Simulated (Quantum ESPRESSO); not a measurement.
## Short convergence ladders for the (001) slab of KCl (cut from a parent of space group no. 225; 4 atoms in the cell)

```yaml
crystal:
  lattice:
    - [4.43436, 0.00000, 0.00000]
    - [-4.43436, 4.43436, 0.00000]
    - [0.00000, 0.00000, 17.13550]
  atoms:
    - { symbol: Cl, position: [0.00000, 0.50000, 0.59149] }
    - { symbol: Cl, position: [0.00000, 0.00000, 0.40851] }
    - { symbol: K, position: [0.00000, 0.00000, 0.59149] }
    - { symbol: K, position: [0.00000, 0.50000, 0.40851] }
```

Base method: PBE, PseudoDojo standard norm-conserving (PBE) pseudopotentials (plane waves; Quantum ESPRESSO 7.5).

Base settings: ecutwfc = 75 Ry; occupations = smearing; smearing = fd; degauss = 0.00147 Ry; mixing_mode = local-TF; potentials = {Cl: Cl.upf, K: K.upf}; K_POINTS = automatic 4 4 1 0 0 0; conv_thr = 1e-08 Ry; mixing_beta = 0.3.

The count of work is k-points × plane waves × bands × iterations; it is no time. Core times come from one kind of shared machine, to one figure; runs under 30 s give none.

**The k-point mesh**

Only quantities that move along the ladder and can be compared are tabulated.

```csv
K_POINTS,free energy less the last step's (meV/atom),largest difference of a force vector from the last step's (eV/Å),gap on the mesh (eV),count of work / last,core time / last (rough)
automatic 2 2 1 0 0 0,15.09,0.008,4.867,0.14,0.2
automatic 4 4 1 0 0 0,0.04,0.001,4.893,0.29,0.4
automatic 5 5 1 0 0 0,0.00,0.000,4.892,0.29,0.3
automatic 10 10 1 0 0 0,0.00,0.000,4.891,1.0,1
```

Coarsest K_POINTS that holds the forces within 0.005 eV/Å of the last step, with all finer ones: automatic 4 4 1 0 0 0, at 0.29 of the last step's count of work and about 0.4 of the last step's time; the step before is off by 0.008 eV/Å.

Coarsest K_POINTS that holds the free energy within 1 meV/atom of the last step, with all finer ones: automatic 4 4 1 0 0 0, at 0.29 of the last step's count of work and about 0.4 of the last step's time; the step before is off by 15 meV/atom.

**The depth of the slab**

The mesh stays at the base's, so the ladder's end is converged at best in this setting alone.

Only quantities that move along the ladder and can be compared are tabulated.

```csv
atoms,gap on the mesh (eV),count of work / last
4,4.893,0.064
8,4.984,0.22
16,5.033,1.0
```

Smallest size that holds the gap on the mesh within 0.1 eV of the last step, with all finer ones: 8, at 0.22 of the last step's count of work; the step before is off by 0.14 eV.

On the base run: the starting cell has typed, rounded lattice constants, without a prior relaxation at this level. The slab is cut from that crystal, and its faces are unrelaxed. Its lattice was rescaled by up to half a per cent. Spin polarisation is off, as suits a closed-shell ionic slab with neutral faces; a gap of a slab can lie between surface states.
